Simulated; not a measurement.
Functionals compared on the (11-21) surface of TiB2 in its 1x1 cell (cut with top plane Ti, bottom plane 2 B), outermost plane spacing 0.69 Å in the ideal cut, in the program (plane waves, PAW). The structure was relaxed with PBE; the other rows are single points on it, each with its references at the same level. Cutoff 420 eV (500 eV for r2SCAN). The surface energy is the mean of two unlike faces.

Model: 24-atom slab, B16Ti8, 10.3 Å thick at the start (thin: gaps and levels are the slab's own), 9x9x1 mesh, Fermi-Dirac 0.1 eV, dipole correction, all atoms relaxed; start symmetry kept, larger cells not searched; no spin, no spin-orbit, no U. These notes are the PBE run's.

| functional | surface energy (J/m²) | work function of the top face (eV) | rough cost of the single point |
|---|---|---|---|
| PBE | 3.92 | 2.95 | – |
| LDA | 4.46 | 3.26 | very roughly 2.1 core-minutes |
| PBEsol | 4.28 | 3.03 | around 2.1 core-minutes (rough) |
| RPBE | 3.67 | 2.81 | about 2.5 core-minutes (a rough figure) |
| r2SCAN | 4.04 | 2.89 | about 4 core-minutes (a rough figure) |

The program is a quantum-chemistry and plane-wave code.
